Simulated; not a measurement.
# MgTe: response to strain

The parent structure is MgTe in the zinc blende structure (space group F-43m, No. 216; a = 6.509 Å). Axes: x, y, z lie along the cube axes.

Strains are applied to the cell and any free atomic positions relax; under biaxial strain the out-of-plane vector relaxes too.

Level of theory: PBE, PAW, cutoff 420 eV, scalar-relativistic without spin-orbit coupling.

Candidates:
(a) biaxial strain +1.67 %, plane normal [111], relaxed out of plane
(b) biaxial strain +0.42 %, plane normal [111], relaxed out of plane
(c) biaxial strain −0.83 %, plane normal [111], relaxed out of plane
(d) biaxial strain +1.25 %, plane normal [111], relaxed out of plane
(e) biaxial strain −1.67 %, plane normal [111], relaxed out of plane

Task: Order them by out-of-plane strain, lowest first.

Result: (a) biaxial strain +1.67 %, plane normal [111], relaxed out of plane (-1.30 %), (d) biaxial strain +1.25 %, plane normal [111], relaxed out of plane (-0.98 %), (b) biaxial strain +0.42 %, plane normal [111], relaxed out of plane (-0.33 %), (c) biaxial strain −0.83 %, plane normal [111], relaxed out of plane (+0.63 %), (e) biaxial strain −1.67 %, plane normal [111], relaxed out of plane (+1.28 %)

No phonon test of stability was made.
